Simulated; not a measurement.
YN, response to strain

Take YN in the rock salt structure (space group Fm-3m, No. 225; a = 4.896 Å) as the base. Axes: x, y, z lie along the cube axes.

Strains are applied to the cell and any free atomic positions relax.

The values are results of plane-wave PAW DFT at the r2SCAN level (unnamed code 500 eV), spin-orbit coupling left out, not measurements.

Notes on the quantities. pressure: mean of the normal stresses, compression positive; energy relative to the base: free energy F.

```
case                              pressure  volume per atom  energy relative to the base
------------------------------  ----------  ---------------  ---------------------------
base                              0.00 GPa         14.67 Å³                   0 meV/atom
uniaxial strain ε_zz = +0.50 %   -0.83 GPa         14.74 Å³                +0.4 meV/atom
uniaxial strain ε_zz = +1.00 %  (withheld)         14.81 Å³                +1.5 meV/atom
uniaxial strain ε_zz = +1.50 %   -2.37 GPa         14.89 Å³                +3.2 meV/atom
uniaxial strain ε_zz = +2.00 %   -3.09 GPa         14.96 Å³                   (withheld)
uniaxial strain ε_zz = +2.50 %   -3.77 GPa         15.03 Å³                   (withheld)
uniaxial strain ε_zz = +3.00 %  (withheld)         15.11 Å³                 +12 meV/atom
```

Task: What belongs in the blanks?

Result: 
- uniaxial strain ε_zz = +1.00 %, pressure: -1.62 GPa
- uniaxial strain ε_zz = +2.00 %, energy relative to the base: +5.7 meV/atom
- uniaxial strain ε_zz = +2.50 %, energy relative to the base: +8.7 meV/atom
- uniaxial strain ε_zz = +3.00 %, pressure: -4.42 GPa

Stability against distortions was not tested.
